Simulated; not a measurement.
Structure of amorphous silicon nitride (Si$_{30}$N$_{40}$) (periodic cell):

```xyz
70
Lattice="9.3739 0.2792 0.1272 0.2792 9.1373 0.1099 0.1272 0.1099 8.8654" Properties=species:S:1:pos:R:3 pbc="T T T"
Si     8.6042     4.0517     7.0220
Si     6.8452     2.5149     5.3218
Si     7.9165     4.2733     1.2167
Si     0.9851     8.1498     8.1036
Si     3.1112     5.9213     7.5919
Si     7.8602     0.8418     3.3310
Si     2.0315     3.4568     6.0834
Si     8.5327     9.0703     6.1355
Si     0.6587     6.1392     6.0544
Si     2.8176     3.8272     1.1342
Si     1.0415     6.1631     1.2316
Si     6.8425     7.4723     4.2386
Si     0.7562     7.5981     3.8148
Si     5.5244     2.6020     2.0560
Si     7.8949     8.8018     1.3768
Si     4.7512     0.3985     0.2011
Si     3.9753     6.8652     4.8368
Si     4.2475     1.5767     6.2730
Si     0.3631     2.1782     1.9212
Si     8.3793     4.8750     4.0703
Si     8.1062     6.6323     8.4472
Si     5.4722     5.3713     3.0630
Si     5.2445     5.4392     0.4499
Si     2.8616     2.0937     3.6185
Si     6.5874     2.3780     7.8397
Si     2.0839     9.0872     1.5882
Si     4.9611     7.9842     2.2311
Si     5.7149     7.7193     7.0433
Si     1.5999     2.0489     8.0539
Si     2.5012     5.1385     3.7628
N      3.9192     4.8127     8.7145
N      8.6781     8.2706     8.7743
N      7.6855     3.6372     8.4609
N      2.3579     6.9235     4.2763
N      6.1957     8.6627     1.2106
N      3.7389     1.2402     4.7239
N      8.6978     5.7945     1.0022
N      9.4836     6.2241     4.5008
N      3.8321     2.9059     2.3013
N      7.9653     3.8347     5.3929
N      5.0960     9.3255     7.4908
N      8.8043     5.7544     7.1538
N      4.2496     6.8714     6.5634
N      2.0503     3.5144     4.3642
N      2.0873     5.1741     6.4423
N      1.5816     1.2220     2.6904
N      4.2116     5.2143     4.1938
N      6.3542     6.5430     8.2586
N      1.4115     2.8990     0.6305
N      6.5478     1.9860     3.6323
N      1.3841     0.4420     8.6604
N      0.6209     2.8113     6.8624
N      6.9456     5.7969     3.7931
N      7.7913     8.2985     3.0613
N      2.0496     5.0644     2.0822
N      7.0888     7.9778     5.8960
N      4.8463     6.3528     1.8066
N      0.6228     7.8464     6.4701
N      1.9543     6.7956     8.6178
N      3.7833     8.9536     1.4182
N      1.0649     7.7115     2.0859
N      5.1510     7.8338     3.9571
N      8.7588     3.7660     2.6843
N      9.3135     9.4443     4.6259
N      6.1405     4.2660     1.6926
N      7.5976     1.4132     6.6400
N      2.9981     2.4069     7.1208
N      5.5550     2.7794     6.4404
N      5.4999     1.9527     0.4028
N      8.4170     1.2337     1.7162
```

The numbers are results of PBE, scalar-relativistic without spin-orbit coupling (plane waves to 420 eV, PAW), not measurements.

Preparation: random packing, a CHGNet melt and quench, and a DFT relaxation. N atoms were pushed apart under 1.9 Å during the dynamics, to hinder bonds among them. The hot cell started wider than the set density and was brought back towards it in steps. It is the lowest in DFT energy of 2 quenches. It is a model cell: composition and starting density were chosen by hand, and all elements were melted together. No dispersion term was used. Its density started from a set value of 3.08 and ended at 3.07 g/cm³. The quench (nominally 300 K/ps over its main leg) was far faster than any real one, so the model tends to hold more defects than a real film. A cell of this size samples the disorder only roughly. Volume and shape were free in the relaxation. On a 2×2×2 Γ-centred mesh force components of up to 0.19 eV/Å stay, since the relaxation ran on the zone centre alone.

Neighbours within Si-Si 2.60 Å, Si-N 2.10 Å, N-N 1.70 Å count as bonded. Two cations that share two anions don't count as bonded, nor two that share one unless they lie closer than Si-Si 2.38 Å.

**Question.** Give the coordination numbers, mean bond lengths and angles.

**Answer.** 
| Property | Result |
|---|---|
| Mean coordination of Si by anions | 4.00 (30 with 4) |
| Mean coordination of N | 3.00 (1 with 2, 38 with 3, 1 with 4) |
| Mean Si-N bond | 1.765 Å (spread 0.053 Å, 120 counted) |
| Bond angle at Si | mean 109.3°, spread 11.1° |
| Bond angle at N | mean 116.7°, spread 14.7° |

**Question.** Which atoms depart from the most common coordination of their element?

**Answer.** N36 has 2 (Si24 1.65 Å, Si18 1.66 Å); N65 has 4 (Si14 1.81 Å, Si3 1.84 Å, Si22 1.88 Å, Si23 1.93 Å).

**Question.** List the pairs of like atoms that count as bonded by the rules above.

**Answer.** There are none by these rules.
